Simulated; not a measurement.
The reference is MoSi$_{2}$ (space group I4/mmm, No. 139; a = 3.2168 Å, c = 7.8746 Å; relaxed with 0.1 eV smearing). Axes: x, y, z lie along a, b, c of the conventional cell.

The values are results of PBE, PAW, 420 eV (no spin-orbit coupling), not measurements.

One change was made to it. Results:

The stress (xx, yy, zz, yz, xz, xy; compression positive) comes out as (0.1, 0.2, 0.1, 5.0, 0.0, 0.0) GPa; the energy rises by 5.5 meV/atom; the largest internal atomic displacement is 0.004 Å; the space group changes from I4/mmm (No. 139) to C2/m (No. 12); the volume per atom remains 13.58 Å³.

Problem. Which of these changes matches the shifts?
A) 1 GPa uniaxial tension along z
B) tensor shear ε_yz = −1.29 %
C) isotropic strain −0.81 %
D) biaxial strain +0.99 %, plane normal [001]

Solution. B, tensor shear ε_yz = −1.29 %. For comparison, the energy relative to the base in the other runs: isotropic strain −0.81 % gives +5.3 meV/atom; biaxial strain +0.99 %, plane normal [001] gives +3.8 meV/atom; 1 GPa uniaxial tension along z gives +0.1 meV/atom.

Only the symmetry that the load breaks is released, and stability is untested.
